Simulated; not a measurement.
Given:

Host crystal: 4H silicon carbide, with a band gap (PBE, scalar-relativistic without spin-orbit coupling).

End structure of CH4 on the (0001) surface of 4H silicon carbide (H on every top atom; a constructed slab, bottom: 1 H on 1 bottom sites), one in a cell of 33 Å², started at the site 'hollow H-H-H over C at depth 2.1 Å':

```
CELL_PARAMETERS angstrom
      6.18818     0.00000     0.00000
     -3.09409     5.35912     0.00000
      0.00000     0.00000    30.00000
ATOMIC_POSITIONS crystal
  C  0.00000 0.00000 0.35699
  C  0.00000 0.50000 0.35699
  C  0.50000 0.00000 0.35699
  C  0.50000 0.50000 0.35699
  Si 0.33333 0.16667 0.37813
  Si 0.33333 0.66667 0.37813
  Si 0.83333 0.16667 0.37813
  Si 0.83333 0.66667 0.37813
  C  0.33333 0.16667 0.44144
  C  0.33333 0.66667 0.44144
  C  0.83333 0.16667 0.44144
  C  0.83333 0.66667 0.44144
  Si 0.00000 0.00000 0.46251
  Si 0.00000 0.50000 0.46251
  Si 0.50000 0.00000 0.46251
  Si 0.50000 0.50000 0.46251
  C  0.00002 0.00002 0.52530
  C  0.00001 0.49998 0.52530
  C  0.50000 0.00000 0.52528
  C  0.49998 0.49999 0.52530
  Si 0.16667 0.33333 0.54630
  Si 0.16669 0.83334 0.54626
  Si 0.66665 0.33331 0.54626
  Si 0.66666 0.83335 0.54626
  C  0.16667 0.33333 0.60947
  C  0.16673 0.83335 0.60938
  C  0.66662 0.33327 0.60938
  C  0.66665 0.83338 0.60938
  Si 0.99993 0.99982 0.62981
  Si 0.99989 0.50007 0.62981
  Si 0.50000 0.00000 0.62979
  Si 0.50018 0.50011 0.62981
  H  0.00000 0.00000 0.32024
  H  0.00000 0.50000 0.32024
  H  0.50000 0.00000 0.32024
  H  0.50000 0.50000 0.32024
  H  0.99939 0.99858 0.67969
  H  0.99919 0.50061 0.67969
  H  0.50000 0.00000 0.67974
  H  0.50142 0.50081 0.67969
  C  0.16667 0.33333 0.76839
  H  0.29608 0.27453 0.75614
  H  0.22547 0.52155 0.75614
  H  0.97845 0.20392 0.75614
  H  0.16667 0.33333 0.80490
```

Model: 45-atom slab, 10.8 Å thick at the start with caps and adatoms under the adsorbate (thin: gaps and levels are the slab's own), 4x4x1 mesh, Fermi-Dirac 0.01 eV, dipole correction, 20 atoms held, the rest relaxed; symmetry of the start imposed; no spin, no spin-orbit, no U. At the end no host atom lies within bonding distance. In D3-corrected PBE it is, or lies within 0.03 eV of, the lowest of the starts that converged.

A negative adsorption energy means that the adsorbate is more stable on the surface than in its reference.

Question: Predict the adsorption energy against CH4(g) from the program with PBE with D3(BJ) dispersion.

Answer: -0.12 eV

Question: What is the computed change of the step from the bottom to the top vacuum level, against the clean slab (PBE with D3(BJ) dispersion)?

Answer: -0.049 eV
